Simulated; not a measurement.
Start of a relaxation of SiC/AlN (001) superlattice on AlN, mixed-cation interfaces in a 2x1 pattern (AlN held in this type, which need not be the stable form):

```
CELL_PARAMETERS angstrom
      6.22693     0.00000     0.00000
      0.00000     3.11347     0.00000
      0.00000     0.00000    26.31640
ATOMIC_POSITIONS crystal
  Al 0.00000 0.00000 0.00000
  Si 0.50000 0.00000 0.00000
  C  0.25000 0.00000 0.04150
  C  0.75000 0.00000 0.04150
  Si 0.25000 0.50000 0.08301
  Si 0.75000 0.50000 0.08301
  C  0.00000 0.50000 0.12452
  C  0.50000 0.50000 0.12452
  Si 0.00000 0.00000 0.16602
  Si 0.50000 0.00000 0.16602
  C  0.25000 0.00000 0.20753
  C  0.75000 0.00000 0.20753
  Si 0.25000 0.50000 0.24903
  Si 0.75000 0.50000 0.24903
  C  0.00000 0.50000 0.29054
  C  0.50000 0.50000 0.29054
  Si 0.00000 0.00000 0.33204
  Si 0.50000 0.00000 0.33204
  C  0.25000 0.00000 0.37355
  C  0.75000 0.00000 0.37355
  Si 0.25000 0.50000 0.41505
  Si 0.75000 0.50000 0.41505
  C  0.00000 0.50000 0.45656
  C  0.50000 0.50000 0.45656
  Al 0.00000 0.00000 0.49806
  Si 0.50000 0.00000 0.49806
  N  0.25000 0.00000 0.53989
  N  0.75000 0.00000 0.53989
  Al 0.25000 0.50000 0.58172
  Al 0.75000 0.50000 0.58172
  N  0.00000 0.50000 0.62355
  N  0.50000 0.50000 0.62355
  Al 0.00000 0.00000 0.66537
  Al 0.50000 0.00000 0.66537
  N  0.25000 0.00000 0.70720
  N  0.75000 0.00000 0.70720
  Al 0.25000 0.50000 0.74903
  Al 0.75000 0.50000 0.74903
  N  0.00000 0.50000 0.79086
  N  0.50000 0.50000 0.79086
  Al 0.00000 0.00000 0.83269
  Al 0.50000 0.00000 0.83269
  N  0.25000 0.00000 0.87452
  N  0.75000 0.00000 0.87452
  Al 0.25000 0.50000 0.91634
  Al 0.75000 0.50000 0.91634
  N  0.00000 0.50000 0.95817
  N  0.50000 0.50000 0.95817
```

These are PBE (plane waves to 420 eV, PAW) values and carry that method's errors. Scalar-relativistic, without spin–orbit coupling. Its k-point mesh 4×8×1, Fermi–Dirac width 0.01 eV.

Held fixed: cell quantities a, b, angles; free forces relaxed under 0.025 eV/Å.

**Question.** What does it relax into, and how much energy is released?

**Answer.** The energy falls by 0.559 eV, and the end has space group Pmm2, which the start had and the run cannot lower.

```
CELL_PARAMETERS angstrom
      6.22693     0.00000     0.00000
      0.00000     3.11347     0.00000
      0.00000     0.00000    26.28149
ATOMIC_POSITIONS crystal
  Al 0.00000 0.00000 0.99854
  Si 0.50000 0.00000 0.00252
  C  0.25778 0.00000 0.04159
  C  0.74222 0.00000 0.04159
  Si 0.25308 0.50000 0.08290
  Si 0.74692 0.50000 0.08290
  C  0.00000 0.50000 0.12360
  C  0.50000 0.50000 0.12537
  Si 0.00000 0.00000 0.16557
  Si 0.50000 0.00000 0.16651
  C  0.24862 0.00000 0.20750
  C  0.75138 0.00000 0.20750
  Si 0.24906 0.50000 0.24906
  Si 0.75094 0.50000 0.24906
  C  0.00000 0.50000 0.29097
  C  0.50000 0.50000 0.29006
  Si 0.00000 0.00000 0.33257
  Si 0.50000 0.00000 0.33159
  C  0.25322 0.00000 0.37351
  C  0.74678 0.00000 0.37351
  Si 0.24644 0.50000 0.41519
  Si 0.75356 0.50000 0.41519
  C  0.00000 0.50000 0.45460
  C  0.50000 0.50000 0.45863
  Al 0.00000 0.00000 0.49701
  Si 0.50000 0.00000 0.49865
  N  0.26440 0.00000 0.53992
  N  0.73560 0.00000 0.53992
  Al 0.25501 0.50000 0.58154
  Al 0.74499 0.50000 0.58154
  N  0.00000 0.50000 0.62185
  N  0.50000 0.50000 0.62468
  Al 0.00000 0.00000 0.66451
  Al 0.50000 0.00000 0.66601
  N  0.24782 0.00000 0.70705
  N  0.75218 0.00000 0.70705
  Al 0.24850 0.50000 0.74901
  Al 0.75150 0.50000 0.74901
  N  0.00000 0.50000 0.79144
  N  0.50000 0.50000 0.79021
  Al 0.00000 0.00000 0.83344
  Al 0.50000 0.00000 0.83213
  N  0.25375 0.00000 0.87460
  N  0.74625 0.00000 0.87460
  Al 0.24852 0.50000 0.91644
  Al 0.75148 0.50000 0.91644
  N  0.00000 0.50000 0.95565
  N  0.50000 0.50000 0.96074
```
